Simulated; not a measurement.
```yaml
crystal:
  lattice:
    - [2.48839, 0.00000, 0.00000]
    - [-1.24420, 2.15501, 0.00000]
    - [0.00000, 0.00000, 24.44707]
  atoms:
    - { symbol: Ni, position: [0.00000, 0.00000, 0.00017], spin: 0.7 }
    - { symbol: Ni, position: [0.66667, 0.33333, 0.08349], spin: 0.7 }
    - { symbol: Ni, position: [0.33333, 0.66667, 0.16651], spin: 0.7 }
    - { symbol: Ni, position: [0.00000, 0.00000, 0.24983], spin: 0.7 }
    - { symbol: Ni, position: [0.33333, 0.66667, 0.33351], spin: 0.7 }
    - { symbol: Ni, position: [0.00000, 0.00000, 0.41682], spin: 0.7 }
    - { symbol: Ni, position: [0.66667, 0.33333, 0.49985], spin: 0.7 }
    - { symbol: Ni, position: [0.33333, 0.66667, 0.58316], spin: 0.7 }
    - { symbol: Ni, position: [0.66667, 0.33333, 0.66684], spin: 0.7 }
    - { symbol: Ni, position: [0.33333, 0.66667, 0.75015], spin: 0.7 }
    - { symbol: Ni, position: [0.00000, 0.00000, 0.83318], spin: 0.7 }
    - { symbol: Ni, position: [0.66667, 0.33333, 0.91649], spin: 0.7 }
```

Computed with PBE (plane waves to 420 eV, PAW). No spin–orbit coupling. Its k-point mesh 27×27×4, Fermi–Dirac width 0.1 eV.

### Question
Which polytype is this, and how does it compare with the cubic form?

### Answer
Ni 12R (hcch), stacking ACBABACBCBAC, hexagonality 50 %, space group R-3m (a stacking that need not occur in nature; started ferromagnetic); +12 meV/atom against 3C, layer spacing over a = 0.8187 (ideal 0.8165).
